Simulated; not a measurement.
**GaAs under a change: tensor shear ε_yz = −0.83 %**

Take GaAs in the zinc blende structure (space group F-43m, No. 216; a = 5.666 Å) as the base. Axes: x, y, z lie along the cube axes.

Modification: a pure shear with ε_yz = ε_zy = -0.0083; the atoms relax in the strained cell.

Level of theory: r2SCAN, PAW, 500 eV (no spin-orbit coupling), earlier PAW set. Settings: 10×10×10 k-points, 0.05 eV Fermi–Dirac smearing.

* **Volume per atom**: 22.73 Å³ (base 22.73 Å³)
* **Space group**: Imm2 (No. 44) (base F-43m (No. 216))
* **Shortest interatomic distance**: 2.447 Å (base 2.453 Å)
* **Energy relative to the base (free energy F)**: +1.2 meV/atom
* **Band gap**: 0.90 eV (base 0.97 eV)
* **Gap character**: direct at Γ (base direct at Γ)
* **Electron mass (principal values)**: 0.050, 0.051, 0.052 mₑ (at Γ) (base 0.051 mₑ (at Γ))
* **Valence-band top at Γ (three highest levels, from the VBM)**: 0.00, -0.07, -0.13 eV (base 0.00, 0.00, 0.00 eV)
* **Stress (xx, yy, zz, yz, xz, xy; compression positive)**: (0.00, 0.02, 0.02, 1.00, 0.00, 0.00) GPa

Final structure:

```
CELL_PARAMETERS angstrom
      0.00000     2.80927     2.80927
      2.83278    -0.02351     2.83278
      2.83278     2.83278    -0.02351
ATOMIC_POSITIONS crystal
  As 0.75108 0.74892 0.74892
  Ga 0.99892 0.00108 0.00108
```

Cost of the whole job for the changed cell (relaxation, final SCF and bands): roughly 90 core-seconds.

Effective masses come from finite differences of ±0.01 Å⁻¹. One number stands for values within 4 % of each other. Stability against distortions was not tested. Labels are those of the standard path for the cell's own space group.
